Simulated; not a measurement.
LiCl, thickness series

Consider LiCl in the rock salt structure (space group Fm-3m, No. 225; a = 5.1504 Å). Axes: x, y, z lie along the cube axes.

Free-standing slabs (2 atom(s) a layer) normal to the z axis with 15 Å of vacuum; in-plane cell held at bulk.

Method: PBE (plane waves to 420 eV, PAW, no spin-orbit coupling).

Notes on the quantities. excess energy per area of both faces: slab less bulk energy over the cell's area: twice a surface energy.

```json
[
 {"case": "base", "excess energy per area of both faces": "–", "gap character": "–", "band gap": "6.26 eV", "smallest direct gap": "6.26 eV"},
 {"case": "1 layer", "excess energy per area of both faces": "–", "gap character": "indirect, X → Γ", "band gap": "5.24 eV", "smallest direct gap": "5.57 eV"},
 {"case": "2 layers", "excess energy per area of both faces": "0.21 J/m²", "gap character": "indirect, Γ–X (73 % along) → Γ", "band gap": "5.77 eV", "smallest direct gap": "5.87 eV"},
 {"case": "3 layers", "excess energy per area of both faces": "0.26 J/m²", "gap character": "indirect, X → Γ", "band gap": "5.75 eV", "smallest direct gap": "5.86 eV"},
 {"case": "4 layers", "excess energy per area of both faces": "0.24 J/m²", "gap character": "indirect, X → Γ", "band gap": "5.85 eV", "smallest direct gap": "5.91 eV"},
 {"case": "5 layers", "excess energy per area of both faces": "0.25 J/m²", "gap character": "indirect, X → Γ", "band gap": "5.86 eV", "smallest direct gap": "5.91 eV"},
 {"case": "6 layers", "excess energy per area of both faces": "0.25 J/m²", "gap character": "indirect, X → Γ", "band gap": "5.88 eV", "smallest direct gap": "5.91 eV"},
 {"case": "7 layers", "excess energy per area of both faces": "0.25 J/m²", "gap character": "indirect, X → Γ", "band gap": "5.89 eV", "smallest direct gap": "5.92 eV"}
]
```

The excess energy carries the mismatch between the slab's and the bulk's meshes. Whether these cells are dynamically stable was not tested. k-point labels follow each cell's own Brillouin zone.

The program is an electronic-structure code.
